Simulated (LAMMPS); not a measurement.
Symmetric tilt boundaries about [001] in Al (fcc) at 0 K, each the lowest of many starting structures.

Method: classical force field (static), pair style meam, file MoCoNiVFeAlCr_2nn.meam (LAMMPS).

| rotation (°) | energy | Σ | excess volume | plane |
|---|---|---|---|---|
| 28.1 | 0.578 J/m² | 17 | 0.39 Å | (410) |
| 53.1 | 0.551 J/m² | 5 | 0.40 Å | (210) |
| 67.4 | 0.481 J/m² | 13 | 0.32 Å | (320) |
| 73.7 | 0.431 J/m² | 25 | 0.26 Å | (430) |
